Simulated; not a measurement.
## Fermi-surface data of Ti₂N (P4_2/mnm)

```
CELL_PARAMETERS angstrom
      4.90228     0.00000     0.00000
      0.00000     4.90228     0.00000
      0.00000     0.00000     3.00364
ATOMIC_POSITIONS crystal
  Ti 0.79717 0.20283 0.50000
  Ti 0.20283 0.79717 0.50000
  Ti 0.29717 0.29717 0.00000
  Ti 0.70283 0.70283 0.00000
  N  0.50000 0.50000 0.50000
  N  0.00000 0.00000 0.00000
```

The numbers are results of r2SCAN, rigid bands (plane waves, PAW, scalar-relativistic), not measurements. Condition of this run: functional r2SCAN on the same cell. Cell: cell and atoms relaxed with PBEsol.

| Item | Value |
|---|---|
| density of states at the Fermi level | 2.65 states/(eV·cell), both spins |
| bare Sommerfeld coefficient | 1.04 mJ/(mol of atoms·K²) |
| Drude plasma energy | 3.2 (x), 3.2 (y), 5.3 (z) eV |
| root-mean-square Fermi velocity | 4.1e5 m/s |
| resistivity times τ | 48 (x), 48 (y), 17.6 (z) ×10⁻²² Ω·m·s |

A metal at this level (no band gap); rigid bands, thermally averaged at 300 K, both spins. Spin-orbit coupling is left out. τ is one relaxation time for all states.

Formula and space group known from diffraction (Crystallography Open Database), not checked to be the room-temperature form: Ti2N (P4_2/mnm).
